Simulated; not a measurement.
We consider ZnS (P3m1, No. 156, 28 atoms in the cell; start mp-557054; a measured phase of this formula has another space group), described by PBEsol (plane waves, PAW).

Numerical settings: plane-wave cutoff 520 eV, 12×12×1 k mesh (along the axes of the cell as run), Fermi–Dirac smearing 0.01 eV, scalar-relativistic PAW data made under PBE.

Cell (relaxed at this level):

Space group P3m1 (No. 156); a = b = 3.785 Å, c = 43.359 Å, α = β = 90.00°, γ = 120.00°

| atom | site | symmetry | x | y | z |
|---|---|---|---|---|---|
| Zn | 1a | 3m. | 0.0000 | 0.0000 | 0.1429 |
| Zn | 1c | 3m. | 0.6667 | 0.3333 | 0.0715 |
| Zn | 1a | 3m. | 0.0000 | 0.0000 | 0.5714 |
| Zn | 1a | 3m. | 0.0000 | 0.0000 | 0.7856 |
| Zn | 1b | 3m. | 0.3333 | 0.6667 | 0.7142 |
| Zn | 1b | 3m. | 0.3333 | 0.6667 | 0.2857 |
| Zn | 1c | 3m. | 0.6667 | 0.3333 | 0.2144 |
| Zn | 1c | 3m. | 0.6667 | 0.3333 | 0.6429 |
| Zn | 1b | 3m. | 0.3333 | 0.6667 | 0.4286 |
| Zn | 1a | 3m. | 0.0000 | 0.0000 | 0.9287 |
| Zn | 1c | 3m. | 0.6667 | 0.3333 | 0.4999 |
| Zn | 1a | 3m. | 0.0000 | 0.0000 | 0.3572 |
| Zn | 1b | 3m. | 0.3333 | 0.6667 | 0.0002 |
| Zn | 1b | 3m. | 0.3333 | 0.6667 | 0.8572 |
| S | 1b | 3m. | 0.3333 | 0.6667 | 0.7677 |
| S | 1a | 3m. | 0.0000 | 0.0000 | 0.9823 |
| S | 1a | 3m. | 0.0000 | 0.0000 | 0.1965 |
| S | 1c | 3m. | 0.6667 | 0.3333 | 0.6963 |
| S | 1b | 3m. | 0.3333 | 0.6667 | 0.9107 |
| S | 1b | 3m. | 0.3333 | 0.6667 | 0.4821 |
| S | 1a | 3m. | 0.0000 | 0.0000 | 0.4107 |
| S | 1b | 3m. | 0.3333 | 0.6667 | 0.3392 |
| S | 1c | 3m. | 0.6667 | 0.3333 | 0.5534 |
| S | 1a | 3m. | 0.0000 | 0.0000 | 0.8392 |
| S | 1b | 3m. | 0.3333 | 0.6667 | 0.0536 |
| S | 1c | 3m. | 0.6667 | 0.3333 | 0.2679 |
| S | 1a | 3m. | 0.0000 | 0.0000 | 0.6250 |
| S | 1c | 3m. | 0.6667 | 0.3333 | 0.1250 |

Q: Estimate the band gap that the calculation returns.

A: 
band gap: 2.12 eV (on the SCF k mesh)

Note: the relaxation could not lower the start's symmetry, so the cell can be a saddle point above a distorted one.

The computed numbers hold no vibrational or temperature effects.

Computing time: roughly 21 core-minutes.

A start named mp-… is a Materials Project structure, which need not be a measured phase.

The program is an electronic-structure code.
